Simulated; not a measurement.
## Al3Ni: pressure series

Take Al3Ni (space group Pnma, No. 62; non-magnetic; a cell from a computed database, its experimental status unchecked) as the base.

```cif
data_Al12Ni4
_chemical_formula_sum 'Al12 Ni4'
_space_group_name_H-M_alt 'P 1'
_space_group_IT_number 1
_cell_length_a 6.58310
_cell_length_b 7.31684
_cell_length_c 4.76910
_cell_angle_alpha 90.000
_cell_angle_beta 90.000
_cell_angle_gamma 90.000
loop_
_space_group_symop_operation_xyz
  'x, y, z'
loop_
_atom_site_label
_atom_site_type_symbol
_atom_site_fract_x
_atom_site_fract_y
_atom_site_fract_z
_atom_site_occupancy
Al1 Al 0.00976 0.25000 0.91480 1
Al2 Al 0.99024 0.75000 0.08520 1
Al3 Al 0.49024 0.75000 0.41480 1
Al4 Al 0.50976 0.25000 0.58520 1
Al5 Al 0.17121 0.44380 0.36560 1
Al6 Al 0.82879 0.55620 0.63440 1
Al7 Al 0.32879 0.55620 0.86560 1
Al8 Al 0.67121 0.44380 0.13440 1
Al9 Al 0.67121 0.05620 0.13440 1
Al10 Al 0.32879 0.94380 0.86560 1
Al11 Al 0.82879 0.94380 0.63440 1
Al12 Al 0.17121 0.05620 0.36560 1
Ni1 Ni 0.87068 0.25000 0.44281 1
Ni2 Ni 0.12932 0.75000 0.55719 1
Ni3 Ni 0.62932 0.75000 0.94281 1
Ni4 Ni 0.37068 0.25000 0.05719 1
```

Cell and atoms are relaxed at each pressure.

The values are results of PBEsol (plane waves to 420 eV, PAW, without spin-orbit coupling), not measurements.

Notes on the quantities. enthalpy: H = E + PV relative to the base's energy.

```json
[
 {"change": "base", "enthalpy": "–", "density": "4.04 g/cm³"},
 {"change": "pressure −2 GPa", "enthalpy": "-0.18 eV/atom", "density": "3.97 g/cm³"},
 {"change": "pressure −1 GPa", "enthalpy": "-0.09 eV/atom", "density": "4.00 g/cm³"},
 {"change": "pressure 0.3 GPa", "enthalpy": "+0.03 eV/atom", "density": "4.05 g/cm³"},
 {"change": "pressure 0.7 GPa", "enthalpy": "+0.06 eV/atom", "density": "4.06 g/cm³"},
 {"change": "pressure 1.5 GPa", "enthalpy": "+0.13 eV/atom", "density": "4.09 g/cm³"},
 {"change": "pressure 3 GPa", "enthalpy": "+0.27 eV/atom", "density": "4.13 g/cm³"},
 {"change": "pressure 5 GPa", "enthalpy": "+0.44 eV/atom", "density": "4.19 g/cm³"},
 {"change": "pressure 7.5 GPa", "enthalpy": "+0.65 eV/atom", "density": "4.27 g/cm³"},
 {"change": "pressure 10 GPa", "enthalpy": "+0.86 eV/atom", "density": "4.33 g/cm³"}
]
```

Load acts through the strain it causes; cell and atoms are relaxed under it. Whether these cells are dynamically stable was not tested. No other phases were tried under pressure. Seeded moments were not kept for the base. All final runs are without spin polarisation.

The program is an electronic-structure code.
